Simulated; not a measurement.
Structure of amorphous Si33N44H4 on rock-salt TaN (001) (periodic cell): The frame is taken from a snapshot of dynamics held at 1440 K (mean kinetic temperature of the stretch 1529 K), run with the CHGNet potential and a short-range wall. N atoms were pushed apart under 1.9 Å during the dynamics, to hinder bonds among them. The film was packed at a set density and make-up, and crystal atoms are held in the hot stages. The stretch lasted under a few ps.

```xyz
145
Lattice="8.8344 0.0000 0.0000 0.0000 8.8344 0.0000 0.0000 0.0000 20.9759" Properties=species:S:1:pos:R:3 pbc="T T T"
N      2.4737     0.0020    20.5136
N      0.2768     1.7336     0.4076
N      2.3275     4.5227     0.2586
N      8.5737     6.1857     0.1268
N      6.6892     8.5712     0.5034
N      4.7244     2.2638     0.4396
N      6.8541     4.0004     0.5487
N      4.3630     6.8345     0.5679
N      2.2086     2.2086     2.5086
N      0.0000     0.0000     2.5086
N      2.2086     6.6258     2.5086
N      0.0000     4.4172     2.5086
N      6.6258     2.2086     2.5086
N      4.4172     0.0000     2.5086
N      6.6258     6.6258     2.5086
N      4.4172     4.4172     2.5086
N      2.2086     0.0000     4.7172
N      0.0000     2.2086     4.7172
N      2.2086     4.4172     4.7172
N      0.0000     6.6258     4.7172
N      6.6258     0.0000     4.7172
N      4.4172     2.2086     4.7172
N      6.6258     4.4172     4.7172
N      4.4172     6.6258     4.7172
N      2.5616     2.1278     6.6824
N      8.6325     0.1029     6.9355
N      2.1818     6.6168     7.4982
N      0.0319     4.4596     6.6452
N      6.6069     2.1701     6.8002
N      4.4070     8.6871     7.0023
N      6.6295     6.5956     6.7627
N      4.5016     4.2645     7.1126
Ta     8.7249     8.4804     0.3230
Ta     2.3242     1.9504     0.4126
Ta     0.3584     4.1600     0.3614
Ta     1.9322     6.8444     0.0165
Ta     4.3746     0.1509     0.0988
Ta     6.9359     1.8267     0.3207
Ta     4.5849     4.4066     0.5061
Ta     6.5245     6.4553     0.5364
Ta     0.0000     2.2086     2.5086
Ta     2.2086     0.0000     2.5086
Ta     0.0000     6.6258     2.5086
Ta     2.2086     4.4172     2.5086
Ta     4.4172     2.2086     2.5086
Ta     6.6258     0.0000     2.5086
Ta     4.4172     6.6258     2.5086
Ta     6.6258     4.4172     2.5086
Ta     0.0000     0.0000     4.7172
Ta     2.2086     2.2086     4.7172
Ta     0.0000     4.4172     4.7172
Ta     2.2086     6.6258     4.7172
Ta     4.4172     0.0000     4.7172
Ta     6.6258     2.2086     4.7172
Ta     4.4172     4.4172     4.7172
Ta     6.6258     6.6258     4.7172
Ta     0.0130     2.3918     6.8549
Ta     2.2881     0.1356     7.2809
Ta     0.0116     6.8825     7.2009
Ta     2.2921     4.3039     7.2572
Ta     4.7069     2.2096     7.1897
Ta     6.5957     8.6464     7.6742
Ta     4.3768     6.6791     7.1179
Ta     6.7061     4.4300     7.1921
Si     7.7770     2.5319    17.8792
Si     2.6658     5.0712    15.8683
Si     8.1714     5.5211     9.4226
Si     3.2991     0.6834    18.8611
Si     3.3249     5.4825     9.4634
Si     8.2273     0.4396    15.1768
Si     6.4600     4.3425    15.4705
Si     1.6337     8.7948    13.8116
Si     1.2526     3.0786     9.7591
Si     6.6287     2.6937    13.2380
Si     0.1671     1.3681    12.2068
Si     6.1927     3.9672    10.7759
Si     4.2407     4.6181    14.0931
Si     1.7826     3.7127    18.2841
Si     0.1610     6.1940    15.9004
Si     6.3533     6.9771    14.2039
Si     1.2763     0.4308     9.6333
Si     2.4646     6.0643    12.3905
Si     8.5464     7.1515    12.3326
Si     4.3158     8.7594    12.9315
Si     8.2534     5.8589    19.3202
Si     3.7661     5.8148    18.5632
Si     5.5716     3.2546    18.1813
Si     1.6415     7.3851    17.5455
Si     8.2816     8.3552     9.5097
Si     6.0205     1.1393    10.8580
Si     3.7985     7.6787    10.1898
Si     7.7435     8.2348    18.0023
Si     0.8494     0.7753    17.8673
Si     5.4537     7.1455    17.6904
Si     0.1294     4.3618    12.0890
Si     0.2561     3.1993    15.4318
Si     2.3525     2.5365    13.4382
N      2.7378     6.3341    10.7287
N      0.8286     5.8726    12.6774
N      5.5204     5.6591    14.6085
N      8.2309     4.6780    15.4710
N      1.0648     0.9552    14.9787
N      5.2321     2.7293    11.1041
N      7.1851     1.3707    12.1307
N      0.3408     4.5451    10.4138
N      0.3950     8.6429    12.6690
N      6.7970     0.6840     9.3763
N      0.7718     2.7821    17.2722
N      6.4323     2.4296    19.3576
N      0.7111     2.0830     8.5086
N      2.2677     0.0843    17.4253
N      6.9337     7.0072    12.6132
N      5.1597     3.2084    14.3735
N      6.6000     3.9161    17.0638
N      2.3505     2.1748    19.2050
N      3.0057     7.6891    12.8862
N      0.1004     7.0347    17.8694
N      3.6888     4.7084    12.3840
N      2.8954     4.7418    17.5136
N      6.9283     4.2268     9.0985
N      5.0231     8.5231    11.2203
N      1.9454     3.3085    15.0393
N      7.6608     2.0558    14.6861
N      7.1158     4.3273    12.3975
N      2.9540     3.5317     9.1177
N      1.1138     1.6440    10.8582
N      4.5838     6.4425     9.0159
N      4.7913     8.7604    19.0089
N      4.7561     4.8145    19.3013
N      3.1320     1.0419    13.1167
N      0.7747     2.9881    12.7849
N      8.7462     0.1708    19.1816
N      8.3703     7.0525    10.5467
N      2.8452     8.7189     9.1851
N      2.0925     6.7781    15.7084
N      2.5272     6.8149    18.9021
N      0.4224     4.3482    19.2543
N      6.6412     7.1268    18.8254
N      8.1016     7.5546    14.9267
N      5.2390     8.3311    14.2767
N      7.6969     0.6668    16.9850
H      2.8706     3.8250    12.4381
H      4.4403     2.7384    11.6585
H      5.1459     8.6593    15.2725
H      6.3657     6.8698    11.7454
```

Calculation: PBE, scalar-relativistic without spin-orbit coupling (plane waves to 420 eV, PAW). Sampling: a 2×2×1 Γ-centred mesh; Fermi-Dirac width 0.1 eV; no spin polarisation.

**Question.** What static pressure (without the ions' kinetic part) does the frame have on this sampling and cutoff?

**Answer.** 3.20 GPa

**Question.** Give the forces on the atoms.

**Answer.** 
```
atom     Fx     Fy     Fz
----  -----  -----  -----
N1    -0.73   0.55  -1.09
N2    -1.55   2.11  -0.29
N3     1.31  -0.15   0.95
N4     1.61   0.71  -1.32
N5    -1.56  -0.05  -2.26
N6    -1.19  -0.88  -0.66
N7    -0.55   1.27  -0.92
N8    -0.60  -0.14  -2.07
N9     0.33  -0.05   0.63
N10    0.04  -0.11   0.03
N11    0.16  -0.17  -0.29
N12   -0.06  -0.02  -0.42
N13    0.18  -0.34  -0.56
N14    0.22  -0.12  -0.49
N15    0.04  -0.08   1.46
N16   -0.19  -0.19   2.12
N17   -0.09   0.23   0.55
N18   -0.02  -0.07  -0.08
N19   -0.08  -0.01   1.13
N20    0.15   0.06   0.32
N21   -0.05   0.15   1.27
N22    0.07  -0.07   1.36
N23    0.03   0.15   1.49
N24    0.00   0.01   1.21
N25   -0.15   0.60   1.18
N26   -0.13   0.44  -1.75
N27   -0.63  -0.44  -1.76
N28    0.50   1.21   3.17
N29    2.36  -0.36   1.11
N30    1.34   1.98   0.28
N31   -0.10   0.61   1.71
N32    0.29   0.98  -1.10
Ta33   2.46   2.34  -0.84
Ta34   0.06   1.62  -1.90
Ta35  -1.75  -1.30   0.64
Ta36   2.60  -1.14   0.54
Ta37   3.31  -2.27   1.16
Ta38  -0.88   3.05  -0.50
Ta39  -0.64  -0.29  -4.22
Ta40  -0.34   0.08  -2.42
Ta41   0.58   0.09   0.39
Ta42  -0.05  -0.43  -0.01
Ta43   0.44  -0.30  -1.04
Ta44  -0.03   0.32  -0.38
Ta45   0.30  -0.25   0.32
Ta46  -0.16   0.09   2.04
Ta47  -0.21  -0.36   1.54
Ta48   0.23   0.08   0.57
Ta49  -0.22  -0.21   0.49
Ta50   0.04   0.16  -1.32
Ta51   0.22   0.08  -2.68
Ta52   0.01  -0.04   1.48
Ta53   0.01  -0.09   0.70
Ta54   0.18  -0.39  -0.96
Ta55   0.03  -0.04   0.25
Ta56  -0.24  -0.03  -0.72
Ta57  -2.59  -1.89  -2.13
Ta58   0.10  -2.11  -2.13
Ta59   0.37  -1.46   0.30
Ta60   1.08   1.30  -1.87
Ta61  -2.88  -0.04  -1.23
Ta62  -0.33   1.37  -3.33
Ta63  -0.53  -1.77  -3.49
Ta64  -0.85  -0.36  -2.18
Si65  -0.01  -0.11   1.13
Si66   0.80  -1.86  -3.39
Si67   1.25   2.20   0.28
Si68  -2.82   0.42  -1.07
Si69  -1.75  -5.93  -1.39
Si70   0.16   2.01   1.36
Si71  -1.37  -0.32  -2.91
Si72   5.79  -1.76  -1.65
Si73   0.99   0.90   1.14
Si74   0.36   0.52   1.80
Si75  -2.81   2.60  -1.45
Si76   2.51   5.11  -0.55
Si77  -0.42   0.67   0.46
Si78  -0.02  -2.09   3.03
Si79  -0.29   2.21  -2.02
Si80   1.62   4.16  -0.75
Si81   2.21   3.07   0.35
Si82   2.80   2.58  -0.64
Si83   0.11  -0.44  -2.72
Si84   0.21  -2.17  -1.12
Si85  -0.07  -0.21  -1.17
Si86   0.37   0.59  -2.22
Si87  -5.86   1.69   3.34
Si88   6.99  -2.26  -0.77
Si89  -3.21  -2.10  -0.41
Si90   0.28  -1.78   0.35
Si91   0.96   0.67   0.15
Si92  -3.45  -1.99   3.94
Si93  -0.72   6.27   1.50
Si94  -2.43   1.79  -1.18
Si95  -2.64   1.27   0.65
Si96   1.52  -2.88  -0.76
Si97  -0.28   0.26   2.74
N98    0.14   2.15  -0.69
N99   -1.13  -1.18   1.48
N100   1.57  -2.19   2.82
N101   0.48   1.94  -0.94
N102  -0.99  -1.52   1.06
N103   0.31  -4.48  -1.40
N104   0.02   1.35   0.02
N105   2.34  -3.65  -0.80
N106   1.01  -0.78   0.57
N107   0.51  -0.41   1.14
N108  -4.65  -3.13  -2.50
N109   3.81  -0.51  -2.40
N110   1.15  -1.26   3.11
N111   1.22   1.27  -0.04
N112  -1.55  -0.31   0.24
N113   3.42  -1.24  -0.45
N114   1.24  -1.56   1.80
N115   0.20   0.97  -1.03
N116  -3.28  -4.07   1.41
N117  -2.29  -4.52  -2.86
N118  -1.73   0.32   1.85
N119  -0.92  -1.73  -1.21
N120  -1.02   0.05   3.64
N121  -1.46   1.20   1.06
N122   0.46   2.58   0.54
N123   0.40   2.01  -0.28
N124   1.00  -2.92  -1.54
N125  -1.39   2.29   1.67
N126   1.46   0.55  -1.56
N127   1.43   2.44   2.45
N128  -0.71   0.56   0.66
N129   2.77  -4.08   2.81
N130  -3.33   5.00   1.52
N131  -0.43  -1.79   0.81
N132   0.05   1.14   0.78
N133  -0.86  -2.26   0.39
N134  -0.23   0.70   1.62
N135  -3.93  -1.66   2.36
N136  -2.39   0.22   2.37
N137  -0.84   1.22  -0.64
N138   4.48  -1.71   2.53
N139  -1.73  -2.82   0.87
N140   2.04   0.67   1.58
N141   1.99   3.23  -3.25
H142   1.77   0.92  -0.40
H143  -2.47   0.28   0.81
H144  -0.50  -0.04  -1.20
H145   0.54   0.06   1.19
```
(forces in eV/Å)
